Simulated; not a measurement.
Run on a (111) slab of TiB2 (cut from a parent of space group no. 191; 15 atoms in the cell): self-consistent single point

Level of theory: PBE, PAW files (plane waves).

This input was run:

Input:
```yaml
crystal:
  lattice:
    - [4.52197500, 0.00000000, 0.00000000]
    - [1.35023400, 4.31568300, 0.00000000]
    - [0.00000000, 0.00000000, 18.16510000]
  atoms:
    - { symbol: Ti, position: [0.49656500, 0.40871600, 0.36801300] }
    - { symbol: Ti, position: [0.90654300, 0.81869500, 0.44343300] }
    - { symbol: Ti, position: [0.31652200, 0.22867400, 0.51885200] }
    - { symbol: Ti, position: [0.72650100, 0.63865200, 0.59427700] }
    - { symbol: Ti, position: [0.13648000, 0.04863100, 0.66969600] }
    - { symbol: B, position: [0.62490900, 0.87039300, 0.33030400] }
    - { symbol: B, position: [0.95824200, 0.53706000, 0.33030400] }
    - { symbol: B, position: [0.03488700, 0.28037200, 0.40572300] }
    - { symbol: B, position: [0.36822100, 0.94703900, 0.40572300] }
    - { symbol: B, position: [0.44486600, 0.69035100, 0.48114200] }
    - { symbol: B, position: [0.77819900, 0.35701700, 0.48114200] }
    - { symbol: B, position: [0.85484500, 0.10033000, 0.55656700] }
    - { symbol: B, position: [0.18817800, 0.76699600, 0.55656700] }
    - { symbol: B, position: [0.26482400, 0.51030800, 0.63198700] }
    - { symbol: B, position: [0.59815700, 0.17697500, 0.63198700] }
basis:
  ecutwfc: 420.0
kpoints:
  mp_grid: { grid: [5, 5, 1] }
hamiltonian:
  xc: pbe
  pseudopotentials: { paw: { folder: ./paw }, kind: paw }
efield:
  axis: 3
  dipole_correction: true
scf:
  occupations: { method: cold, width: 0.05 }
output:
  forces: true
  eigenvalues: true
```

The program printed (abridged):

```
WARN the atoms were moved onto the symmetric positions of the space group found under crystal.symmetry.tolerance 1.0e-5 (fractional …
WARN dft: RAYON_NUM_THREADS=1 ignored (pool sized by the plan → 1); use --threads N
Pseudopotentials: kind: paw
Pseudopotential: Ti, paw, valence charge 12
Pseudopotential: B, paw, valence charge 3
Crystal: 15 atoms, lattice volume = 354.499 Å³
Basis set: ecut = 420 eV, 6941 PW (Γ), exchange–correlation on 64×64×250 points (8 copies of the dense FFT grid, shifted against one another)
Bands: 60, of which v1, the nominal top of the filled ones, is band 45 counted from 1 (44 counted from 0)
Symmetry: 2 space group operations
Space group: Cm (ITA 8), of the structure as read, at distance tolerance 7.1e-5 Å
k-points: 9 of 25 (time reversal used)
Initial density: superposition of atomic densities (neutral atoms: chi_scale 0, normalization atom)
Initial wavefunctions: pseudopotential atomic-orbital guess
Eigensolver: davidson
Functional: x = pbe(κ = 0.804, μ = 0.2195149727645171), c = pbe(β = 0.06672455060314922)
SCF iter   1: F=—  HF=-14077.519332 eV  |F-HF|=—  |Δ(HF+E_count)|=         —  Δρ=8.09e-2  dr2=7.05e1  ethr=3.10e-3  p=0.000 e·Å  D=1.86e-6 V/Å  ΔV_dip=-0.00 eV  dr2_dipole=3.84e0  V_vac-E_F(+/−)=8.64/8.64 eV  ⟨swp⟩=8.1  Hψ=2847  notcnv=0  defer=9
all-band conjugate gradients solve this SCF's bands
efield: sawtooth ramp at fractional position 0.9500 (placed from the atoms, in the widest stretch of the axis that holds none …
preconditioner: auto → LDOS
SCF iter   2: F=—  HF=-14120.768067 eV  |F-HF|=—  |Δ(HF+E_count)|=    4.32e1  S|Δr|=    0.00e0  Δρ=2.58e-1  dr2=1.31e3  ethr=3.10e-3  p=1.073 e·Å  D=5.48e-1 V/Å  ΔV_dip=-9.95 eV  dr2_dipole=7.10e2  V_vac-E_F(+/−)=-2.51/7.43 eV  ⟨swp⟩=15.4  Hψ=4314  [...]
   [... lines left out ...]
SCF iter  13: F=—  HF=-14063.151731 eV  |F-HF|=—  |Δ(HF+E_count)|=   1.74e-7  S|Δr|=    0.00e0  Δρ=6.91e-6  dr2=4.38e-7  ethr=1.40e-8  p=0.305 e·Å  D=1.56e-1 V/Å  ΔV_dip=-2.82 eV  dr2_dipole=1.31e-7  V_vac-E_F(+/−)=2.77/5.59 eV  ⟨swp⟩=1.7  Hψ=536  [...]
SCF iter  14: F=-14063.151731 eV  HF=-14063.151731 eV  |F-HF|=1.65e-9  |Δ(HF+E_count)|=   4.72e-8  S|Δr|=    0.00e0  Δρ=1.70e-6  dr2=1.62e-8  ethr=1.11e-10  p=0.305 e·Å  D=1.56e-1 V/Å  ΔV_dip=-2.82 eV  dr2_dipole=1.02e-9  V_vac-E_F(+/−)=2.77/5.59 eV [...]
WARN: efield: at this solve's end the planar-averaged density reaches 2.95e-5 e/Å³ inside the ramp window [0.8949, 0.1051] (bound 1e-5 e/Å³) …
SCF 1 converged in 14 iterations: F = -14063.151731 eV  dr2 = 1.62e-8
SCF converged after 14 iterations
Stability not checked (fill_not_monotonic)
Free energy (F): -14063.151731 eV
Harris-Foulkes:  -14063.151731 eV  (|F-HF|=1.65e-9)
Internal energy: -14063.149194 eV  (E = F + TS)
E sigma→0 (E₀):  -14063.150885 eV
Entropy (-TS):   -0.002538 eV (-0.169 meV/atom)
Fermi energy:    2.736429 eV
Step filling:    the computed levels leave a gap of 0.0323 eV = 0.6 smearing widths
Dipole field:    D = 0.155469 V/Å  (p = 0.304577 e·Å, saw-weighted, corrected)
Work function:   Φ+ = 2.7673 eV   Φ− = 5.5918 eV
Levels:          The Fermi level and band energies are counted from a zero that moves with the ramp; work functions are not
Vacuum region:   at the solve's end the planar-averaged density reaches 2.95e-5 e/Å³ inside the ramp window [0.8949, 0.1051] (bound 1e-5 e/Å³)
--- Per-component energies (eV) ---
  E_band       = -1531.691442
  E_kinetic    = 1870.337615
  E_local      = -48200.401890  (includes V_loc(G=0)·N_el)
  E_nonlocal   = 381.048549
  E_hartree    = 23205.706536
  E_xc         = -902.762443
  E_vxc        = -1105.409389  (∫ρ·V_xc dr)
  E_paw        = -5988.111410  (= ΣΔE_a)
  E_vpaw       = -887.133081  (= ΣTr[D̂ρ^β])
  E_aug_tail   = -0.000364  (compensation charges beyond the density's cutoff)
  E_efield     = 0.023676  (sawtooth field / dipole correction)
  E_vefield    = -1.549934  (∫n·V_field dr)
  E_ewald      = 15571.010537
  E_smearing   = -0.002538  (= −TS)
  E_closure    = -0.000000  (closes the sum)
  Σ components = -14063.151731   (vs F -14063.151731, Δ=0.00e0)
--- Forces (eV/Å), atoms counted from 1 ---
  atom   1  Ti     0.31292166     0.22997664    -0.13929727
  atom   2  Ti     0.13285251     0.09763777    -0.04890332
   [... lines left out ...]
  atom  11  B     -0.08693018     0.19280254    -0.10140189
  atom  12  B      0.07246888    -0.16557350     0.41978941
  atom  13  B     -0.13638132     0.11860210     0.41978941
  atom  14  B      0.08205528    -0.42875085     0.24775944
  atom  15  B     -0.38469015     0.20633431     0.24775944
  max |Σ_I F_I| component: 1.10e-4 eV/Å
--- Band table (eV; the first three rows and the last of 9) ---
  k-point 0: bands = ["-54.6064", "-54.0513", "-54.0294", "-53.9604", "-53.8736", "-31.0955", "-30.7839", "-30.7496", "-30.4274", "-30.4105", "-30.3631", "-30.3479", "-30.3440", "-30.2891", "-30.2748", "-30.2635", "-30.1784", "-30.1744", "-30.0799", [...]
  k-point 1: bands = ["-54.6063", "-54.0506", "-54.0290", "-53.9606", "-53.8746", "-31.0965", "-30.7854", "-30.7478", "-30.4327", "-30.4148", "-30.3766", "-30.3504", "-30.3145", "-30.2993", "-30.2782", "-30.2490", "-30.1952", "-30.1618", "-30.0899", [...]
  k-point 2: bands = ["-54.6061", "-54.0494", "-54.0283", "-53.9609", "-53.8762", "-31.0981", "-30.7876", "-30.7453", "-30.4400", "-30.4212", "-30.3871", "-30.3512", "-30.3096", "-30.2799", "-30.2697", "-30.2425", "-30.2077", "-30.1626", "-30.1118", [...]
  k-point 8: bands = ["-54.6061", "-54.0495", "-54.0283", "-53.9607", "-53.8759", "-31.0970", "-30.7907", "-30.7511", "-30.4604", "-30.4212", "-30.3792", "-30.3436", "-30.3285", "-30.3091", "-30.2696", "-30.2379", "-30.1897", "-30.1674", "-30.0808", [...]
```

The run converged in 14 iterations.

The starting cell comes from a database of computed structures (which also holds hypothetical and non-ambient phases and stackings), without a prior relaxation at this level. The slab is cut from that crystal, and its faces are unrelaxed. Its lattice was rescaled in the plane by a random factor within 2.5 % of one. Spin polarisation is off. Forces in this geometry exceed 1 eV/Å.

Cost on one core of a shared machine: roughly 30 s.
